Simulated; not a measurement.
Pressure series in LiFeP

The parent structure is LiFeP (space group P4/nmm, No. 129; non-magnetic).

```
LiFeP
1.0
    3.64623     0.00000     0.00000
    0.00000     3.64623     0.00000
    0.00000     0.00000     5.82187
Li Fe P
2 2 2
Direct
  0.00000   0.50000   0.65402
  0.50000   0.00000   0.34598
  0.00000   0.00000   0.00000
  0.50000   0.50000   0.00000
  0.50000   0.00000   0.79288
  0.00000   0.50000   0.20712
```

Cell and atoms are relaxed at each pressure.

Computed with PBEsol (PAW, without spin-orbit coupling).

```csv
variant,shortest interatomic distance,density
base,2.186 Å,4.02 g/cm³
pressure −2 GPa,2.192 Å,3.92 g/cm³
pressure −1 GPa,2.189 Å,3.97 g/cm³
pressure 0.3 GPa,2.185 Å,4.04 g/cm³
pressure 0.7 GPa,2.184 Å,4.06 g/cm³
pressure 1.5 GPa,2.182 Å,4.10 g/cm³
pressure 3 GPa,2.178 Å,4.16 g/cm³
pressure 5 GPa,?,?
pressure 7.5 GPa,2.167 Å,4.34 g/cm³
pressure 10 GPa,2.162 Å,4.43 g/cm³
```

Question: Fill in the withheld entries from the trend.

Answer: 
- pressure 5 GPa, shortest interatomic distance: 2.173 Å
- pressure 5 GPa, density: 4.25 g/cm³

Load acts through the strain it causes; cell and atoms are relaxed under it. Stability against distortions was not tested. Competing high-pressure phases were not computed. Seeded moments were not kept for the base. The final runs are not spin-polarised.
